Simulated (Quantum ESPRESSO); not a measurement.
# A self-consistent single point of Sr3Mg (P6_3/mmc, 8 atoms in the cell) with Quantum ESPRESSO

Computed with PBEsol, GBRV 1.5 ultrasoft (PBESOL) pseudopotentials (plane waves; Quantum ESPRESSO 7.5).

This input was run:

```fortran
&CONTROL
   calculation = 'scf'
   outdir = './work'
   pseudo_dir = './'
   tprnfor = .true.
   tstress = .true.
/
&SYSTEM
   ibrav = 0
   celldm(1) = 15.0628747984
   nat = 8
   ntyp = 2
   ecutwfc = 40
   ecutrho = 200
   occupations = 'smearing'
   smearing = 'fd'
   degauss = 0.0099958
/
&ELECTRONS
   conv_thr = 1.0d-9
/
ATOMIC_SPECIES
Sr    87.6200  sr_pbesol_v1.uspp.F.UPF
Mg    24.3050  mg_pbesol_v1.4.uspp.F.UPF
ATOMIC_POSITIONS {crystal}
Sr    0.8289700000    0.6579400000    0.2500000000
Sr    0.1710300000    0.3420600000    0.7500000000
Sr    0.1710300000    0.8289700000    0.7500000000
Sr    0.8289700000    0.1710300000    0.2500000000
Sr    0.3420600000    0.1710300000    0.2500000000
Sr    0.6579400000    0.8289700000    0.7500000000
Mg    0.3333333333    0.6666666667    0.2500000000
Mg    0.6666666667    0.3333333333    0.7500000000
K_POINTS {automatic}
3 3 3  0 0 0
CELL_PARAMETERS {alat}
   1.0000000000     0.0000000000     0.0000000000
  -0.5000000000     0.8660254038     0.0000000000
   0.0000000000     0.0000000000     0.8118036339
```

Output (repeated stretches shortened):

```
     Message from routine setup:
     using ibrav=0 with symmetry is DISCOURAGED, use correct ibrav instead
     G-vector sticks info
     --------------------
     sticks:   dense  smooth     PW     G-vecs:    dense   smooth      PW
     Sum        3115    2515    685               114817    81991   11965

     bravais-lattice index     =            0
     lattice parameter (alat)  =      15.0629  a.u.
     unit-cell volume          =    2402.7314 (a.u.)^3
     number of atoms/cell      =            8
     number of atomic types    =            2
     number of electrons       =        80.00
     number of Kohn-Sham states=           48
     kinetic-energy cutoff     =      40.0000  Ry
     charge density cutoff     =     200.0000  Ry
     scf convergence threshold =      1.0E-09
     mixing beta               =       0.7000
     number of iterations used =            8  plain     mixing
     Exchange-correlation= SLA  PW   PSX  PSC
                           (   1   4  10   8   0   0   0)

     crystal axes: (cart. coord. in units of alat)
               a(1) = (   1.000000   0.000000   0.000000 )
               a(2) = (  -0.500000   0.866025   0.000000 )
               a(3) = (   0.000000   0.000000   0.811804 )

     reciprocal axes: (cart. coord. in units 2 pi/alat)
               b(1) = (  1.000000  0.577350 -0.000000 )
               b(2) = (  0.000000  1.154701  0.000000 )
               b(3) = (  0.000000 -0.000000  1.231825 )

     ./sr_pbesol_v1.uspp.F.UPF
     Pseudo is Ultrasoft + core correction, Zval = 10.0
     Using radial grid of  883 points,  6 beta functions with:
     Q(r) pseudized with  6 coefficients,  rinner =    1.400   1.400   1.400
                                                       1.400   1.400

     ./mg_pbesol_v1.4.uspp.F.UPF
     Pseudo is Ultrasoft, Zval = 10.0
     Using radial grid of  821 points,  7 beta functions with:
     Q(r) pseudized with  8 coefficients,  rinner =    1.200   1.200   1.200
                                                       1.200   1.200

     atomic species   valence    mass     pseudopotential
     Sr               10.00    87.62000     Sr( 1.00)
     Mg               10.00    24.30500     Mg( 1.00)

     24 Sym. Ops., with inversion, found (12 have fractional translation)

   Cartesian axes

     site n.     atom                  positions (alat units)
         1        Sr     tau(   1) = (   0.5000000   0.5697928   0.2029509  )
         2        Sr     tau(   2) = (   0.0000000   0.2962326   0.6088527  )
         3        Sr     tau(   3) = (  -0.2434550   0.7179091   0.6088527  )
         4        Sr     tau(   4) = (   0.7434550   0.1481163   0.2029509  )
         5        Sr     tau(   5) = (   0.2565450   0.1481163   0.2029509  )
         6        Sr     tau(   6) = (   0.2434550   0.7179091   0.6088527  )
         7        Mg     tau(   7) = (  -0.0000000   0.5773503   0.2029509  )
         8        Mg     tau(   8) = (   0.5000000   0.2886751   0.6088527  )

     number of k points=     6  Fermi-Dirac smearing, width (Ry)=  0.0100
                       cart. coord. in units 2pi/alat
        k(    1) = (   0.0000000   0.0000000   0.0000000), wk =   0.0740741
        k(    2) = (   0.0000000   0.0000000   0.4106083), wk =   0.1481481
        k(    3) = (   0.0000000   0.3849002   0.0000000), wk =   0.4444444
        k(    4) = (   0.0000000   0.3849002   0.4106083), wk =   0.8888889
        k(    5) = (   0.3333333   0.5773503   0.0000000), wk =   0.1481481
        k(    6) = (   0.3333333   0.5773503   0.4106083), wk =   0.2962963

     Dense  grid:   114817 G-vectors     FFT dimensions: (  72,  72,  60)

     Smooth grid:    81991 G-vectors     FFT dimensions: (  64,  64,  50)

     Initial potential from superposition of free atoms

     starting charge      79.2149, renormalised to      80.0000

     negative rho (up, down):  3.843E-01 0.000E+00

     Self-consistent Calculation

     iteration #  1     ecut=    40.00 Ry     beta= 0.70
     Davidson diagonalization with overlap
     ethr =  1.00E-02,  avg # of iterations =  2.2

     Threshold (ethr) on eigenvalues was too large:
     Diagonalizing with lowered threshold

     Davidson diagonalization with overlap
     ethr =  2.95E-04,  avg # of iterations =  4.3

     negative rho (up, down):  3.849E-01 0.000E+00

     total energy              =    -670.51946288 Ry
     estimated scf accuracy    <       0.29598922 Ry

     iteration #  2     ecut=    40.00 Ry     beta= 0.70
     Davidson diagonalization with overlap
     ethr =  3.70E-04,  avg # of iterations =  3.2

     negative rho (up, down):  3.899E-01 0.000E+00

     total energy              =    -670.52290144 Ry
     estimated scf accuracy    <       0.21856033 Ry

     iteration #  3     ecut=    40.00 Ry     beta= 0.70
     Davidson diagonalization with overlap
     ethr =  2.73E-04,  avg # of iterations =  3.0

     negative rho (up, down):  3.938E-01 0.000E+00

     total energy              =    -670.57225513 Ry
     estimated scf accuracy    <       0.13879451 Ry

   [... 6 blocks of this kind left out ...]

     iteration # 10     ecut=    40.00 Ry     beta= 0.70
     Davidson diagonalization with overlap
     ethr =  1.50E-11,  avg # of iterations =  2.5

     negative rho (up, down):  3.950E-01 0.000E+00

     total energy              =    -670.59225880 Ry
     estimated scf accuracy    <          2.5E-09 Ry

     iteration # 11     ecut=    40.00 Ry     beta= 0.70
     Davidson diagonalization with overlap
     ethr =  3.12E-12,  avg # of iterations =  4.2

     negative rho (up, down):  3.950E-01 0.000E+00

     End of self-consistent calculation

          k = 0.0000 0.0000 0.0000 ( 10213 PWs)   bands (ev):

   -70.4910 -70.4910 -37.4484 -37.4484 -37.4484 -37.4484 -37.4419 -37.4419
   -30.9269 -30.9045 -30.9023 -30.9023 -30.8914 -30.8914 -13.1315 -13.0695
   -13.0689 -13.0008 -13.0008 -12.9865 -12.9865 -12.9702 -12.9702 -12.8921
   -12.8535 -12.8535 -12.8237 -12.8168 -12.8168 -12.8068 -12.8068 -12.8049
     1.1487   3.0153   4.4434   4.4434   4.4873   4.6059   4.7441   4.7441
     4.9229   5.6093   5.9199   5.9199   6.0502   6.0749   6.0749   6.1838

          k = 0.0000 0.0000 0.4106 ( 10284 PWs)   bands (ev):

   -70.4910 -70.4910 -37.4484 -37.4484 -37.4484 -37.4484 -37.4419 -37.4419
   -30.9213 -30.9101 -30.8996 -30.8996 -30.8941 -30.8941 -13.1242 -13.1054
   -13.0431 -13.0431 -13.0223 -13.0223 -12.9888 -12.8928 -12.8928 -12.8785
   -12.8705 -12.8523 -12.8523 -12.8269 -12.8162 -12.8162 -12.8070 -12.8070
     1.6216   2.6799   3.8005   4.0536   4.8220   4.8220   4.8838   4.8838
     5.3850   5.6062   5.6062   5.8774   5.8774   5.8797   6.3785   6.5470

   [... 4 blocks of this kind left out ...]

     the Fermi energy is     5.3474 ev

!    total energy              =    -670.59225880 Ry
     estimated scf accuracy    <          6.8E-11 Ry
     smearing contrib. (-TS)   =      -0.04802365 Ry
     internal energy E=F+TS    =    -670.54423515 Ry

     The total energy is F=E-TS. E is the sum of the following terms:
     one-electron contribution =    -373.62832521 Ry
     hartree contribution      =     189.06704482 Ry
     xc contribution           =    -141.23970710 Ry
     ewald contribution        =    -344.74324767 Ry

     convergence has been achieved in  11 iterations

     negative rho (up, down):  3.950E-01 0.000E+00

     Forces acting on atoms (cartesian axes, Ry/au):

     atom    1 type  1   force =     0.00000000   -0.00055157   -0.00000000
     atom    2 type  1   force =     0.00000000    0.00055157    0.00000000
     atom    3 type  1   force =     0.00047768   -0.00027579    0.00000000
     atom    4 type  1   force =    -0.00047768    0.00027579    0.00000000
     atom    5 type  1   force =     0.00047768    0.00027579    0.00000000
     atom    6 type  1   force =    -0.00047768   -0.00027579   -0.00000000
     atom    7 type  2   force =     0.00000000    0.00000000   -0.00000000
     atom    8 type  2   force =     0.00000000    0.00000000    0.00000000

     Total force =     0.001351     Total SCF correction =     0.000030

     negative rho (up, down):  3.950E-01 0.000E+00
          total   stress  (Ry/bohr**3)                   (kbar)     P=       -6.05
  -0.00003879   0.00000000  -0.00000000           -5.71        0.00       -0.00
   0.00000000  -0.00003879   0.00000000            0.00       -5.71        0.00
  -0.00000000   0.00000000  -0.00004580           -0.00        0.00       -6.74

   JOB DONE.
```

The run converged in 11 iterations.

The starting cell comes from a database of computed structures (which also holds hypothetical and non-ambient phases and stackings), without a prior relaxation at this level.

Cost on one core of a shared machine: roughly 2 min.
